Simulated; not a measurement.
Short convergence ladders for a (100) slab of Sr3BiN (cut from a parent of space group no. 221; 10 atoms in the cell)

```
CELL_PARAMETERS angstrom
      5.20876     0.00000     0.00000
      0.00000     5.20876     0.00000
      0.00000     0.00000    21.81322
ATOMIC_POSITIONS crystal
  Sr 0.50000 0.00000 0.32091
  Sr 0.50000 0.50000 0.44030
  Sr 0.00000 0.50000 0.32091
  Bi 0.00000 0.00000 0.44030
  N  0.50000 0.50000 0.32091
  Sr 0.50000 0.00000 0.55970
  Sr 0.50000 0.50000 0.67909
  Sr 0.00000 0.50000 0.55970
  Bi 0.00000 0.00000 0.67909
  N  0.50000 0.50000 0.55970
```

Base method: PBEsol, default PAW files made with PBE (plane waves).

Base settings: basis.ecutwfc = 30.9 Ry; kpoints.mp_grid.grid = 3 3 1; hamiltonian.xc = pbesol; hamiltonian.pseudopotentials = {kind: paw} (the program's default PAW files); scf.occupations.method = fermi_dirac; scf.occupations.width = 0.0007 Ry.

The count of work is k-points × plane waves × bands × iterations; it is no time. Core times come from one kind of shared machine, to one figure; runs under 30 s give none.

**The vacuum**

The mesh stays at the base's, so the ladder's end is converged at best in this setting alone.

Only quantities that move along the ladder and can be compared are tabulated.

| vacuum between outermost atoms (Å) | free energy less the last step's (meV/atom) | largest difference of a force vector from the last step's (eV/Å) | count of work / last |
|---|---|---|---|
| 3.0 | -198.61 | 0.822 | 0.13 |
| 4.0 | -98.96 | 0.677 | 0.15 |
| 5.0 | -39.78 | 0.355 | 0.24 |
| 6.0 | -14.20 | 0.156 | 0.28 |
| 7.0 | -4.98 | 0.096 | 0.39 |
| 8.0 | -2.53 | 0.048 | 0.44 |
| 10.0 | -1.44 | 0.035 | 0.42 |
| 12.0 | -0.95 | 0.024 | 0.56 |
| 14.0 | -0.68 | 0.017 | 0.61 |
| 17.0 | -0.43 | 0.011 | 0.74 |
| 20.0 | -0.28 | 0.007 | 0.82 |
| 25.0 | -0.09 | 0.003 | 0.92 |
| 30.0 | 0.00 | 0.000 | 1.0 |

Smallest vacuum between outermost atoms (Å) that holds the free energy within 2 meV/atom of the last step, with all finer ones: 10.0, at 0.42 of the last step's count of work; the step before is off by 2.5 meV/atom.

**The k-point mesh**

Only quantities that move along the ladder and can be compared are tabulated.

| kpoints.mp_grid.grid | free energy less the last step's (meV/atom) | largest difference of a force vector from the last step's (eV/Å) | count of work / last | core time / last (rough) |
|---|---|---|---|---|
| 2 2 1 | 89.19 | 0.233 | 0.11 | – |
| 3 3 1 | 12.43 | 0.153 | 0.092 | – |
| 4 4 1 | 3.05 | 0.156 | 0.15 | – |
| 5 5 1 | 0.85 | 0.053 | 0.14 | – |
| 6 6 1 | 0.30 | 0.012 | 0.21 | – |
| 7 7 1 | 0.11 | 0.009 | 0.24 | 0.3 |
| 8 8 1 | 0.10 | 0.016 | 0.38 | 0.4 |
| 9 9 1 | 0.00 | 0.017 | 0.36 | 0.4 |
| 10 10 1 | -0.16 | 0.017 | 0.43 | 0.5 |
| 12 12 1 | -0.04 | 0.017 | 0.67 | 0.7 |
| 14 14 1 | 0.00 | 0.005 | 0.86 | 0.9 |
| 16 16 1 | 0.00 | 0.000 | 1.0 | 1 |

Coarsest kpoints.mp_grid.grid that holds the free energy within 1 meV/atom of the last step, with all finer ones: 5 5 1, at 0.14 of the last step's count of work; the step before is off by 3.0 meV/atom.

On the base run: the starting cell comes from a database of computed structures (which also holds hypothetical and non-ambient phases and stackings), without a prior relaxation at this level. The slab is cut from that crystal, and its faces are unrelaxed. Its lattice was rescaled by up to half a per cent. Spin polarisation is off, though cut faces can carry moments; the slab shows no gap. The two faces of this cut differ, and no dipole correction was used. Without a gap this mesh is coarse (it stands for a supercell whose shortest in-plane vector is 16 Å).

Keys are those of the program.
